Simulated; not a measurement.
**TiS2 under a change: x(Se) = 0.5, 12 atoms, Pm (arrangement A)**

Consider TiS2 in the CdI2 type structure (space group P-3m1, No. 164; a = 3.361 Å, c = 5.522 Å; layered, stacked along the Cartesian z axis).

The other end (x = 1) is TiSe2 in the CdI2 type structure (space group P-3m1, No. 164; layered, stacked along the Cartesian z axis): 20.54 Å³/atom, gap zero.

The change: a fraction x = 0.5 of the S sites is given to Se, ordered in a cell of 12 atoms (starting symmetry Pm) and fully relaxed.

Calculations: PBE-D3(BJ)/PAW, scalar-relativistic without spin-orbit coupling. Settings: 8×14×4 k-points, 0.05 eV Fermi–Dirac smearing, for the changed cell.

```csv
quantity,base,changed,shift
volume per atom,18.00 Å³,19.36 Å³,+1.36 Å³
density,3.44 g/cm³,4.54 g/cm³,+1.10 g/cm³
band gap,zero,zero,–
mixing energy (to 0.01 eV only: unlike meshes or grids),–,0.00 eV/atom,–
deviation of the volume from the linear (Vegard-type) interpolation,–,+0.5 %,–
mean first-shell distances,–,"S–Ti 2.407 Å (end compound 2.409 Å), Se–Ti 2.544 Å (end compound 2.540 Å)",–
```

Cost of the whole job for the changed cell (relaxation, final SCF and bands): very roughly 27 core-minutes.

These are small ordered cells, not random alloys; other orderings at the same x differ. Whether these cells are dynamically stable was not tested. The final runs are not spin-polarised. A zero or small gap of TiSeS and TiS2 can be the functional's error rather than a property of the material.
